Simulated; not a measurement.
Chalcopyrite LiInTe₂, relaxed (plane waves) with several semilocal functionals. Each gives its own volume and its own bulk modulus:

| level | V0 (Å³/atom) | bulk modulus (GPa) | ln V0 | ln B0 |
|---|---|---|---|---|
| PBE-D3(BJ) | 31.981 | 27.9 | 3.4651 | 3.3286 |
| PBE-D4 | 32.128 | 27.7 | 3.4697 | 3.3214 |
| r²SCAN+rVV10 | 32.659 | 27.7 | 3.4861 | 3.3214 |
| r²SCAN-D4 | 32.865 | 27.1 | 3.4924 | 3.2995 |
| r²SCAN | 33.383 | 25.9 | 3.5080 | 3.2542 |
| PBE | 34.075 | 23.4 | 3.5286 | 3.1527 |

Fit a straight line to ln B0 against ln V0. What does it predict for rVV10, whose volume is 33.701 Å³/atom?

With x = ln V0 and y = ln B0: means 3.49165 and 3.27963; Σ(Δx Δy) = -0.00754, Σ(Δx²) = 0.00285, so the slope is -2.64. At x = 3.5175 the line gives y = 3.27963 + (-2.64) × (3.5175 − 3.49165) = 3.2114, or 24.8 GPa. The run with rVV10 gives 25.8 GPa, +4.0 % from the line. The rows used scatter about it by up to 2.9 %, while the largest value lies 19 % above the smallest.

The program's density-functional and Hartree–Fock values are scalar-relativistic unless marked +SOC, with PAW data made under PBE.

The program is an electronic-structure code.
